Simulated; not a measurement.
SnTe with two functionals, biaxial strain +0.19 %, plane normal [110], relaxed out of plane

The parent structure is SnTe in the rock salt structure (space group Fm-3m, No. 225; a = 6.409 Å). Axes: x, y, z lie along the cube axes.

(Cell as relaxed with PBE.)

Levels (PAW, earlier PAW set): PBE (420 eV, spin-orbit coupling left out); r2SCAN (500 eV, no SOC).

Each level relaxes its own structure.

```csv
base,PBE,r2SCAN
volume per atom,32.91 Å³,32.33 Å³
lattice parameter a,6.409 Å,6.371 Å
band gap,0.05 eV,0.13 eV
```

One thing is altered: tensile biaxial strain of 0.19 % in the plane normal to [110], as in epitaxy on a mismatched substrate; the out-of-plane cell vector and the atoms relax.

| quantity | PBE | r2SCAN |
|---|---|---|
| volume per atom | 33.00 Å³ | ___ |
| pressure (mean of the normal stresses, compression positive) | -0.1 GPa | ___ |
| band gap | zero | ___ |
| energy relative to the base (free energy F) | +0.1 meV/atom | ___ |

Q: Given the PBE results, estimate those of r2SCAN.

A: 
- volume per atom, r2SCAN: 32.41 Å³
- pressure (mean of the normal stresses, compression positive), r2SCAN: -0.1 GPa
- band gap, r2SCAN: 0.12 eV
- energy relative to the base (free energy F), r2SCAN: +0.1 meV/atom

PBE's volume per atom lies 0.59 Å³ above r2SCAN's (1.8 %); they disagree on the band gap; the two agree on the pressure and energy relative to the base. Neither level is exact; r2SCAN is the comparison here, not a measurement.

A biaxial case was relaxed in a doubled cell and then solved in the primitive one. With Te present, leaving out spin-orbit coupling can change the band edges. No phonon test of stability was made. The final runs are not spin-polarised. Gaps under 0.05 eV, about the width of the smearing, are given as zero. The zero or small gap of SnTe can change with the level of theory.
